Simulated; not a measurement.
Cell and atoms of molten C52W6: The frame is taken from the liquid, at a set temperature of 3600 K (mean kinetic temperature of the stretch 3842 K), run with the CHGNet potential and a short-range wall. The volume is set by the preparation, not predicted. It is a model cell: composition and starting density were chosen by hand, and all elements were melted together. Levels lie close to the Fermi energy in this frame, and no moments were tried. The stretch lasted under a few ps.

```yaml
crystal:
  lattice:
    - [8.80674, 0.00000, 0.00000]
    - [0.00000, 8.80674, 0.00000]
    - [0.00000, 0.00000, 8.80674]
  atoms:
    - { symbol: C, position: [0.40949, 0.50443, 0.62223] }
    - { symbol: C, position: [0.82709, 0.13181, 0.79836] }
    - { symbol: C, position: [0.76668, 0.63854, 0.33502] }
    - { symbol: C, position: [0.24511, 0.26084, 0.71072] }
    - { symbol: C, position: [0.78491, 0.11156, 0.94513] }
    - { symbol: C, position: [0.03201, 0.19055, 0.31142] }
    - { symbol: C, position: [0.22713, 0.05938, 0.65836] }
    - { symbol: C, position: [0.85248, 0.56742, 0.47509] }
    - { symbol: C, position: [0.44807, 0.28287, 0.07427] }
    - { symbol: C, position: [0.15599, 0.64825, 0.27539] }
    - { symbol: C, position: [0.90378, 0.04263, 0.08754] }
    - { symbol: C, position: [0.46305, 0.92085, 0.76182] }
    - { symbol: C, position: [0.47776, 0.62899, 0.66143] }
    - { symbol: C, position: [0.26310, 0.40282, 0.61525] }
    - { symbol: C, position: [0.57237, 0.15314, 0.32605] }
    - { symbol: C, position: [0.22778, 0.29395, 0.87402] }
    - { symbol: C, position: [0.08103, 0.40860, 0.06245] }
    - { symbol: C, position: [0.75053, 0.79495, 0.42959] }
    - { symbol: C, position: [0.45750, 0.24302, 0.23906] }
    - { symbol: C, position: [0.21036, 0.36016, 0.12878] }
    - { symbol: C, position: [0.75209, 0.60675, 0.85778] }
    - { symbol: C, position: [0.88795, 0.88943, 0.55744] }
    - { symbol: C, position: [0.72962, 0.20303, 0.29632] }
    - { symbol: C, position: [0.04466, 0.15399, 0.46002] }
    - { symbol: C, position: [0.97567, 0.90901, 0.14019] }
    - { symbol: C, position: [0.17901, 0.25671, 0.24646] }
    - { symbol: C, position: [0.84215, 0.69794, 0.94827] }
    - { symbol: C, position: [0.32198, 0.16714, 0.29281] }
    - { symbol: C, position: [0.24456, 0.94219, 0.39536] }
    - { symbol: C, position: [0.97123, 0.55980, 0.57789] }
    - { symbol: C, position: [0.57910, 0.58419, 0.09452] }
    - { symbol: C, position: [0.49505, 0.44933, 0.00311] }
    - { symbol: C, position: [0.72199, 0.58713, 0.16334] }
    - { symbol: C, position: [0.86936, 0.05580, 0.64957] }
    - { symbol: C, position: [0.86118, 0.18965, 0.56199] }
    - { symbol: C, position: [0.60830, 0.65092, 0.75272] }
    - { symbol: C, position: [0.08123, 0.80623, 0.03660] }
    - { symbol: C, position: [0.46224, 0.66315, 0.19136] }
    - { symbol: C, position: [0.58320, 0.80617, 0.82457] }
    - { symbol: C, position: [0.87415, 0.18948, 0.25372] }
    - { symbol: C, position: [0.31433, 0.32096, 0.00654] }
    - { symbol: C, position: [0.28849, 0.68520, 0.13473] }
    - { symbol: C, position: [0.31298, 0.95706, 0.74138] }
    - { symbol: C, position: [0.50600, 0.02342, 0.37211] }
    - { symbol: C, position: [0.19970, 0.72258, 0.98789] }
    - { symbol: C, position: [0.15787, 0.51519, 0.54777] }
    - { symbol: C, position: [0.05974, 0.35675, 0.92138] }
    - { symbol: C, position: [0.35051, 0.04170, 0.39763] }
    - { symbol: C, position: [0.17608, 0.54693, 0.39713] }
    - { symbol: C, position: [0.82687, 0.21702, 0.07567] }
    - { symbol: C, position: [0.15075, 0.01930, 0.49893] }
    - { symbol: C, position: [0.78958, 0.26865, 0.46622] }
    - { symbol: W, position: [0.64502, 0.94696, 0.60822] }
    - { symbol: W, position: [0.83791, 0.41829, 0.96607] }
    - { symbol: W, position: [0.44717, 0.13193, 0.81947] }
    - { symbol: W, position: [0.42812, 0.76568, 0.43938] }
    - { symbol: W, position: [0.81352, 0.72254, 0.68080] }
    - { symbol: W, position: [0.96244, 0.61292, 0.16340] }
```

Computed with PBE, scalar-relativistic without spin-orbit coupling (plane waves to 420 eV, PAW). Sampling: one k-point at (1/4, 1/4, 1/4); Fermi-Dirac width 0.1 eV; no spin polarisation. One k-point is coarse where levels lie close to the Fermi energy, as here: forces can move by some tenths of an eV/Å on a denser mesh.

Problem. What static pressure (without the ions' kinetic part) does the frame have on this sampling and cutoff?

Solution. -8.21 GPa

Problem. Give the forces on the atoms.

Solution. 
| atom | Fx | Fy | Fz |
|---|---|---|---|
| C1 | -4.07 | -2.66 | -0.83 |
| C2 | -0.42 | -2.17 | -2.03 |
| C3 | 1.64 | 1.10 | 1.38 |
| C4 | 2.19 | -1.46 | 0.59 |
| C5 | 1.64 | -0.51 | 2.53 |
| C6 | 0.31 | 2.91 | -2.21 |
| C7 | -0.88 | 0.56 | -1.13 |
| C8 | 0.08 | 0.91 | 0.00 |
| C9 | 6.20 | 1.77 | 0.53 |
| C10 | 4.08 | -1.43 | 0.30 |
| C11 | -0.41 | -1.03 | -0.76 |
| C12 | 3.02 | -4.28 | 1.60 |
| C13 | 0.26 | -1.63 | -2.34 |
| C14 | 1.76 | 2.41 | 0.56 |
| C15 | 2.17 | 2.79 | -5.01 |
| C16 | -3.85 | 0.27 | -1.22 |
| C17 | -3.95 | 3.87 | 0.56 |
| C18 | -0.68 | -0.56 | 1.45 |
| C19 | -1.25 | -3.58 | -0.27 |
| C20 | -1.45 | -2.12 | 1.46 |
| C21 | -2.91 | -3.17 | 1.35 |
| C22 | -0.44 | 3.84 | 1.01 |
| C23 | 0.13 | 0.12 | 6.77 |
| C24 | 1.37 | -3.46 | 1.50 |
| C25 | 1.73 | 0.11 | -3.84 |
| C26 | 1.67 | -4.05 | 1.19 |
| C27 | 0.86 | -1.83 | 0.01 |
| C28 | -2.62 | 5.22 | -0.42 |
| C29 | -2.36 | -6.99 | 2.02 |
| C30 | -0.29 | -0.09 | -1.37 |
| C31 | -4.54 | -0.51 | 3.15 |
| C32 | 2.39 | -1.32 | 0.81 |
| C33 | 1.88 | -0.64 | 2.54 |
| C34 | -1.93 | 0.19 | 2.08 |
| C35 | 3.99 | -1.53 | -1.29 |
| C36 | -0.39 | 2.96 | 2.49 |
| C37 | -2.44 | 1.68 | 1.73 |
| C38 | -3.55 | 0.46 | -1.03 |
| C39 | -0.93 | 2.61 | -2.95 |
| C40 | 1.03 | -1.07 | -4.08 |
| C41 | -2.28 | 1.15 | 0.39 |
| C42 | 1.00 | -1.20 | 2.17 |
| C43 | -1.98 | 2.20 | -0.12 |
| C44 | 2.41 | -3.82 | 4.40 |
| C45 | 0.47 | 0.85 | 3.66 |
| C46 | -2.73 | -2.28 | -0.46 |
| C47 | 1.43 | -0.69 | -2.61 |
| C48 | 3.61 | 5.82 | -4.93 |
| C49 | 1.52 | 4.03 | -1.18 |
| C50 | 0.99 | -2.00 | -0.37 |
| C51 | -2.95 | 5.23 | 3.68 |
| C52 | -4.05 | 1.19 | -1.99 |
| W53 | -0.42 | -0.31 | -3.15 |
| W54 | 2.45 | 0.46 | 0.87 |
| W55 | 0.36 | 2.70 | 0.78 |
| W56 | 0.31 | 0.10 | -1.60 |
| W57 | 3.97 | -2.78 | -2.55 |
| W58 | -3.13 | 1.68 | -3.83 |
(forces in eV/Å)
